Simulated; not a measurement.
Response to strain in AlPO4

The parent structure is AlPO₄ (space group I-4, No. 82; a = 5.034 Å, c = 7.408 Å). Axes: x, y, z lie along a, b, c of the conventional cell.

Strains are applied to the cell and any free atomic positions relax; under biaxial strain the out-of-plane vector relaxes too.

Computed with PBEsol, no SOC.

Notes on the quantities. in-plane stress: mean in-plane stress (compression positive).

| case | in-plane stress | volume per atom |
|---|---|---|
| base | – | 15.65 Å³ |
| biaxial strain −2.34 %, plane normal [001], relaxed out of plane | +0.8 GPa | 15.08 Å³ |
| biaxial strain +0.26 %, plane normal [001], relaxed out of plane | -0.1 GPa | 15.71 Å³ |
| biaxial strain +4.61 %, plane normal [001], relaxed out of plane | -1.5 GPa | 16.80 Å³ |

Stability against distortions was not tested.
